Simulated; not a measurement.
# RuAl: strain along the normal

RuAl (CsCl type, Pm-3m, 13.274 Å³/atom at rest) under an equal strain ε in the (111) plane with the normal axis free, as in a coherent film. r2SCAN in a plane-wave DFT program (PAW, default set), 500 eV, 19×19×19 Γ-centred mesh, Fermi-Dirac smearing 0.10 eV; ions are relaxed within the symmetry of each cell.

Here s stands for strain and y for normal strain.

| strain (%) | normal strain (%) |
|---|---|
| -1.25 | 0.86 |
| -0.83 | 0.56 |
| -0.42 | 0.27 |
| 0.00 | 0.00 |
| 0.42 | -0.26 |
| 0.83 | -0.51 |
| 1.25 | -0.75 |
| 2.50 | ? |

Question: Using a straight line, estimate the missing y at s = 2.50 from the other rows, showing the fit.

Answer: Means: s 0, y 0.024. About the means, the sum of products is -3.1232 and the sum of squares of s is 4.8556; the slope is their ratio. Least squares gives y = 0.024 - 0.6432·s. Residuals (row less fit): 0.032, 0.002, -0.024, -0.024, -0.014, 0.000, 0.030; standard error 0.026 (degrees of freedom: 5). The slope, -0.64 ± 0.01, is the elastic response of the normal axis. At the withheld row, y = 0.024 - 0.6432 × 2.50 = -1.584%. The calculation gives -1.42%, 0.164% above the prediction (7.2 % of the range of y in the table). The row lies outside the fitted rows, so this is an extrapolation. From the scatter of the fitted rows alone, a prediction at this place has a standard error of 0.040%, so the miss is 4.1 times that.

One order more, fitted to all 13 runs of the series, follows each within 0.01, so the miss is the next term of a smooth law. In a metal these values are sensitive to mesh and smearing; energies are taken to zero smearing, stresses follow the free energy. Rows are the converged runs of the series near zero and its far end; series whose fitted rows scatter by over a few per cent of the range, as at a crossing or softening among them, aren't shown in this form. Most that stay on the fit to the last digits aren't either.
